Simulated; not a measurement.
## NaI under a change: tensor shear ε_xy = +0.57 %

Base system: NaI in the rock salt structure (space group Fm-3m, No. 225; a = 6.402 Å). Axes: x, y, z lie along the cube axes.

Perturbation: a pure shear with ε_xy = ε_yx = 0.0057, atoms relaxed at fixed cell.

Method: PBEsol (PAW; 420 eV plane waves; spin-orbit coupling left out). k-mesh 9×9×9 (Γ-centred); smearing 0.05 eV (Fermi–Dirac).

| quantity | base | changed | shift |
|---|---|---|---|
| volume per atom | 32.80 Å³ | 32.80 Å³ | 0.00 Å³ |
| space group | Fm-3m (No. 225) | Immm (No. 71) | – |
| shortest interatomic distance | 3.201 Å | 3.201 Å | 0.000 Å |
| energy relative to the base (free energy F) | 0 meV/atom | +0.1 meV/atom | +0.1 meV/atom |
| pressure (mean of the normal stresses, compression positive) | 0.01 GPa | 0.01 GPa | 0.00 GPa |
| band gap | 3.60 eV | 3.57 eV | -0.03 eV |
| gap character | direct at Γ | direct at Γ | – |
| electron mass | 0.26 mₑ (at Γ) | 0.26 mₑ (at Γ) | – |
| valence-band top at Γ (three highest levels, from the VBM) | 0.00, 0.00, 0.00 eV | 0.00, -0.03, -0.05 eV | – |
| valley order (the lowest conduction-band minima on the path, energy above the VBM, named in the base's zone) | Γ 3.60 eV; X along ⟨100⟩ 4.47 eV; L along ⟨111⟩ 4.96 eV | Γ 3.57 eV; X along [001] 4.44 eV; X along [100] 4.44 eV; L along [1-11] 4.92 eV | – |
| stress (xx, yy, zz, yz, xz, xy; compression positive) | – | (0.01, 0.01, 0.01, 0.00, 0.00, -0.08) GPa | – |

Spin-orbit coupling, missing from the scalar runs, can matter with I. The cells carry an imposed strain or load. Effective masses come from finite differences of ±0.01 Å⁻¹. No phonon test of stability was made. k-point labels follow each cell's own Brillouin zone.
